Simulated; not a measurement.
Consider SnO₂ in the rutile structure (space group P4_2/mnm, No. 136; a = 4.8276 Å, c = 3.2379 Å). Axes: x, y, z lie along a, b, c of the conventional cell.

The values are results of plane-wave PAW DFT at the PBE level (unnamed code 420 eV), no SOC, earlier PAW set, not measurements.

Perturbation: a pure shear with ε_yz = ε_zy = 0.0383, atoms relaxed at fixed cell.

Problem. Predict the stress tensor and what it implies for the stiffness.

Solution. Stress of the strained cell less that of the base (GPa, compression positive):
```
   0.62    0.00    0.00
   0.00    0.47   -6.37
   0.00   -6.37    0.14
```

Then −Δσ/γ with γ = 2ε = 0.0766 gives secant stiffness values (nonlinear terms included at this strain): C44 ≈ 83 GPa.

As a check, the harmonic strain energy −½ V₀ Δσ:ε is 19 meV/atom; the computed energy rise is 19 meV/atom.

Stability against distortions was not tested.
